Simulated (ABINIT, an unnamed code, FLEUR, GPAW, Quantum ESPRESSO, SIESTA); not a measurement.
# One structure in several programs: KNbO3 (P4mm, 5 atoms in the cell)

Self-consistent single point.

```
CELL_PARAMETERS angstrom
      4.06273     0.00000     0.00000
      0.00000     4.06273     0.00000
      0.00000     0.00000     4.16126
ATOMIC_POSITIONS crystal
  K  0.50000 0.50000 0.49995
  Nb 0.00000 0.00000 0.01492
  O  0.50000 0.00000 0.97414
  O  0.00000 0.50000 0.97414
  O  0.00000 0.00000 0.47165
```

All programs got the same cell, k-point mesh and kind of occupations (some realise fixed ones as a very narrow smearing) (in the unnamed code's words: kpoints.mp_grid.grid = 7 7 7; scf.occupations.method = fixed); potentials, basis and cutoffs are each program's usual ones.

```tsv
code	model	pressure (GPa)	largest force (eV/Å)	gap on the mesh (eV)	k-points	cutoff
ABINIT	PBE, PAW (JTH v2.0 PBE PAW)	-6.48	0.842	1.555	40	48 Ry
SIESTA	GGA PBE, numerical atomic orbitals DZP, PseudoDojo PBE standard norm-conserving potentials (rewritten from UPF to PSML)	-2.67	0.445	1.280	172	grid 300 Ry
GPAW	PBE, GPAW PAW datasets PBE (gpaw-data 1.0.1)	–	0.981	1.547	40	950 eV
Quantum ESPRESSO	PBE, GBRV 1.5 ultrasoft (PBE) pseudopotentials	-6.62	0.817	1.563	40	40 Ry
unnamed code	PBE, PAW files	-6.40	0.841	1.566	40	420 eV
FLEUR	PBE, all-electron FLAPW (FLEUR), scalar-relativistic valence	–	0.962	1.571	40	Kmax 4.8 1/bohr
```

Size of the force on each atom (eV/Å):

| code | K1 | Nb2 | O3 | O4 | O5 |
|---|---|---|---|---|---|
| ABINIT | 0.007 | 0.530 | 0.152 | 0.152 | 0.842 |
| SIESTA | 0.004 | 0.292 | 0.070 | 0.070 | 0.445 |
| GPAW | 0.012 | 0.641 | 0.164 | 0.164 | 0.981 |
| Quantum ESPRESSO | 0.007 | 0.519 | 0.146 | 0.146 | 0.817 |
| unnamed code | 0.009 | 0.543 | 0.144 | 0.144 | 0.841 |
| FLEUR | 0.001 | 0.602 | 0.162 | 0.162 | 0.962 |

A dash marks a value that a program does not give, or that is left out as unsure.

Gaps are read on the mesh. Another mesh or the band path gives a smaller gap, so these values are not converged in the mesh.

The spread over the programs that give each value: pressure within 3.95 GPa; largest force within 0.536 eV/Å; gap on the mesh within 0.291 eV.

The starting cell comes from a database of computed structures (which also holds hypothetical and non-ambient phases and stackings), without a prior relaxation at this level. Its lattice was rescaled by a random factor within 2.5 % of one. On the unnamed code's run: In the base run, with a pressure of about -6 GPa the cell is away from its equilibrium volume at this level. Another mesh or the band path of this cell gives a smaller gap, so this value is not converged in the mesh.

Problem. Why do the programs differ, and what cannot be compared?

Solution. Differences of this kind can come from the potentials, where these differ, and from what each basis and cutoff leave unconverged. The zero of total energies and Fermi levels follows the potentials and each program's conventions, so they are not compared here. SIESTA uses small atom-centred bases, whose incompleteness enters pressures, forces and empty levels differently from a plane-wave cutoff. FLEUR treats all electrons, but the usual bases taken here (sphere radii, linearisation, local orbitals, empty states) were not tested for convergence, so the values are no reference for the others. The unnamed code's pressure is given at a fixed set of plane waves, as the other plane-wave codes print theirs; with its correction for the finite basis it is -6.11 GPa (the shift of 0.29 GPa shows how far the cutoff is from converged). The pressure of GPAW is left out: its cutoff lies under the one at which its stress was checked. The pressure of SIESTA (cutoff grid 300 Ry) stands apart; its basis, cutoff or potentials may be behind it, which these runs do not show. The programs reduce the same mesh by symmetry to different extents, which changes the work and not the result.

Left out of this page: CP2K (unsound by tests on forces, stress, charge or solver warnings).

The unnamed code is a quantum-chemistry and plane-wave program.

Keys are those of the unnamed code.
